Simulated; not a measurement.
Data:

Host crystal: wurtzite ZnO, with a band gap (PBE, scalar-relativistic without spin-orbit coupling).

End structure of SiH3 on the 1x1 (10-10) surface of wurtzite ZnO (cut with top plane O + Zn), one in a 2x1 cell, started at the site 'bridge Zn-Zn (span 3.3 Å) #2':

```xyz
36
Lattice="6.5590 0.0000 0.0000 0.0000 5.2938 0.0000 0.0000 0.0000 28.5000" Properties=species:S:1:pos:R:3 pbc="T T T"
O      1.6397     1.9980     9.5337
O      4.9192     1.9980     9.5337
Zn     1.6397     5.4592     9.8703
Zn     4.9192     5.4592     9.8703
O      0.0000     4.6170    10.4747
O      3.2795     4.6170    10.4747
Zn     0.0000     2.6193    10.3425
Zn     3.2795     2.6193    10.3425
O      0.0000     1.9680    12.3364
O      3.2795     1.9680    12.3364
Zn     0.0000     5.2726    12.4339
Zn     3.2795     5.2726    12.4339
O      1.6397     4.6064    13.3227
O      4.9192     4.6064    13.3227
Zn     1.6397     2.5965    13.2567
Zn     4.9192     2.5965    13.2567
O      1.6434     1.9697    15.1996
O      4.9227     1.9653    15.2057
Zn     1.6435     5.2613    15.2056
Zn     4.9226     5.2526    15.2053
O      0.0153     4.6274    16.2053
O      3.2712     4.6274    16.2054
Zn     0.0076     2.6273    16.0774
Zn     3.2789     2.6269    16.0786
O      0.0032     2.0003    18.0821
O      3.2873     2.0003    18.0825
Zn    -0.1042     5.3069    18.0587
Zn     3.3940     5.3061    18.0589
O      1.6464     4.6615    19.2050
O      4.9248     4.6858    19.0819
Zn     1.6451     2.6619    18.8330
Zn     4.9249     2.8304    18.7404
Si     1.6484    -0.1261    20.8098
H      2.8843    -0.5837    21.5057
H      1.6335     1.3917    20.8178
H      0.4210    -0.5983    21.5099
```

Model: 36-atom slab, 9.4 Å thick at the start under the adsorbate (thin: gaps and levels are the slab's own), 3x4x1 mesh, Fermi-Dirac 0.01 eV, dipole correction, 16 atoms held, the rest relaxed; no symmetry held; spin-polarised, no spin-orbit, no U, no dispersion correction. The starting moment vanished. At the end it is bonded to O. In PBE it is, or lies within 0.03 eV of, the lowest of the starts that converged.

A negative adsorption energy means that the adsorbate is more stable on the surface than in its reference.

### Question
What adsorption energy against SiH4(g) − ½ H2(g) does PBE give?

### Answer
-0.48 eV

### Question
Give the change of the step from the bottom to the top vacuum level, against the clean slab at the level PBE.

### Answer
-1.56 eV
